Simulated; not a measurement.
Start of a relaxation of zinc-blende InP (1 1 0) on cubic CsPbBr3 (1 1 0) (film strained to the substrate, started from cuts of the bulks and a machine-learned relaxation; slabs Cs4Pb4Br10 and In12P12, which can lie off the formulas), prepared with a machine-learned potential:

```yaml
crystal:
  lattice:
    - [8.48528, 0.00000, 0.01253]
    - [0.00000, 6.00000, 0.00415]
    - [1.45631, 2.01981, 28.89462]
  atoms:
    - { symbol: Cs, position: [0.69256, 0.95814, 0.06867] }
    - { symbol: Pb, position: [0.18815, 0.50025, 0.04253] }
    - { symbol: Br, position: [0.15973, 0.99388, 0.05670] }
    - { symbol: Cs, position: [0.15442, 0.93372, 0.20245] }
    - { symbol: Pb, position: [0.65461, 0.43071, 0.19499] }
    - { symbol: Br, position: [0.43558, 0.45986, 0.11355] }
    - { symbol: Br, position: [0.90589, 0.45534, 0.11387] }
    - { symbol: Br, position: [0.64854, 0.93067, 0.19605] }
    - { symbol: Cs, position: [0.62828, 0.88797, 0.33695] }
    - { symbol: Pb, position: [0.12695, 0.38105, 0.34627] }
    - { symbol: Br, position: [0.88837, 0.40918, 0.27114] }
    - { symbol: Br, position: [0.38682, 0.40959, 0.26959] }
    - { symbol: Br, position: [0.12429, 0.88349, 0.33853] }
    - { symbol: Cs, position: [0.10677, 0.83972, 0.46959] }
    - { symbol: Pb, position: [0.60022, 0.33335, 0.50038] }
    - { symbol: Br, position: [0.34806, 0.34719, 0.42763] }
    - { symbol: Br, position: [0.87691, 0.34880, 0.42819] }
    - { symbol: Br, position: [0.60002, 0.83576, 0.47786] }
    - { symbol: In, position: [0.09674, 0.43660, 0.65593] }
    - { symbol: In, position: [0.59709, 0.44975, 0.66136] }
    - { symbol: In, position: [0.34096, 0.99415, 0.59975] }
    - { symbol: In, position: [0.87191, 0.99646, 0.59987] }
    - { symbol: In, position: [0.57413, 0.39206, 0.80494] }
    - { symbol: In, position: [0.07526, 0.40103, 0.80104] }
    - { symbol: In, position: [0.83528, 0.91851, 0.73672] }
    - { symbol: In, position: [0.33432, 0.92129, 0.73516] }
    - { symbol: In, position: [0.02930, 0.38103, 0.93557] }
    - { symbol: In, position: [0.55771, 0.38543, 0.94177] }
    - { symbol: In, position: [0.30557, 0.87135, 0.87843] }
    - { symbol: In, position: [0.80452, 0.86435, 0.88073] }
    - { symbol: P, position: [0.60791, 0.20358, 0.59268] }
    - { symbol: P, position: [0.11052, 0.24286, 0.57997] }
    - { symbol: P, position: [0.34346, 0.68730, 0.66311] }
    - { symbol: P, position: [0.84899, 0.69009, 0.66364] }
    - { symbol: P, position: [0.08542, 0.16777, 0.73026] }
    - { symbol: P, position: [0.58596, 0.16554, 0.73325] }
    - { symbol: P, position: [0.82257, 0.63932, 0.80752] }
    - { symbol: P, position: [0.32448, 0.64131, 0.80582] }
    - { symbol: P, position: [0.55669, 0.11861, 0.87802] }
    - { symbol: P, position: [0.05451, 0.11626, 0.87308] }
    - { symbol: P, position: [0.29002, 0.58358, 0.94825] }
    - { symbol: P, position: [0.79375, 0.62017, 0.95693] }
```

All values below come from PBE (plane waves to 420 eV, PAW). Scalar-relativistic, without spin–orbit coupling; the runs are not spin-polarised. Its k-point mesh 3×4×1, Fermi–Dirac width 0.05 eV.

Held fixed: cell quantities a, b, gamma; free forces relaxed under 0.04 eV/Å.

Q: What does it relax into, and how much energy is released?

A: The energy falls by 1.266 eV, and the end has space group P1.

```yaml
crystal:
  lattice:
    - [8.48476, -0.00076, 0.09459]
    - [-0.00065, 5.99904, 0.10768]
    - [1.73595, 2.51814, 28.57509]
  atoms:
    - { symbol: Cs, position: [0.62953, 0.06066, 0.07033] }
    - { symbol: Pb, position: [0.10478, 0.58394, 0.03617] }
    - { symbol: Br, position: [0.07118, 0.07278, 0.03762] }
    - { symbol: Cs, position: [0.03006, 0.99642, 0.20047] }
    - { symbol: Pb, position: [0.54921, 0.49970, 0.19529] }
    - { symbol: Br, position: [0.38880, 0.54557, 0.10605] }
    - { symbol: Br, position: [0.85011, 0.53048, 0.13435] }
    - { symbol: Br, position: [0.55961, 0.99714, 0.20019] }
    - { symbol: Cs, position: [0.48062, 0.93021, 0.33364] }
    - { symbol: Pb, position: [0.00793, 0.42385, 0.34401] }
    - { symbol: Br, position: [0.71339, 0.45312, 0.28867] }
    - { symbol: Br, position: [0.22507, 0.46983, 0.25371] }
    - { symbol: Br, position: [0.02749, 0.92719, 0.33782] }
    - { symbol: Cs, position: [0.04167, 0.85735, 0.46720] }
    - { symbol: Pb, position: [0.49501, 0.34832, 0.50099] }
    - { symbol: Br, position: [0.28391, 0.39416, 0.40639] }
    - { symbol: Br, position: [0.81265, 0.37760, 0.43657] }
    - { symbol: Br, position: [0.46177, 0.83667, 0.50312] }
    - { symbol: In, position: [0.17831, 0.41090, 0.65518] }
    - { symbol: In, position: [0.67883, 0.41415, 0.65706] }
    - { symbol: In, position: [0.43969, 0.97349, 0.60134] }
    - { symbol: In, position: [0.94523, 0.04654, 0.60648] }
    - { symbol: In, position: [0.64304, 0.33282, 0.80622] }
    - { symbol: In, position: [0.14278, 0.34449, 0.80223] }
    - { symbol: In, position: [0.91007, 0.86996, 0.73331] }
    - { symbol: In, position: [0.41007, 0.87743, 0.73648] }
    - { symbol: In, position: [0.10846, 0.30596, 0.93743] }
    - { symbol: In, position: [0.61656, 0.39602, 0.92961] }
    - { symbol: In, position: [0.37367, 0.79924, 0.88306] }
    - { symbol: In, position: [0.87243, 0.79707, 0.88297] }
    - { symbol: P, position: [0.68208, 0.22425, 0.57974] }
    - { symbol: P, position: [0.21670, 0.23254, 0.57612] }
    - { symbol: P, position: [0.42570, 0.64966, 0.66404] }
    - { symbol: P, position: [0.92914, 0.66247, 0.65741] }
    - { symbol: P, position: [0.16024, 0.12319, 0.72995] }
    - { symbol: P, position: [0.66197, 0.12459, 0.73163] }
    - { symbol: P, position: [0.89123, 0.58610, 0.80750] }
    - { symbol: P, position: [0.39256, 0.58362, 0.80858] }
    - { symbol: P, position: [0.62408, 0.04894, 0.88194] }
    - { symbol: P, position: [0.12463, 0.04445, 0.87475] }
    - { symbol: P, position: [0.33877, 0.53318, 0.96072] }
    - { symbol: P, position: [0.87422, 0.54107, 0.96243] }
```
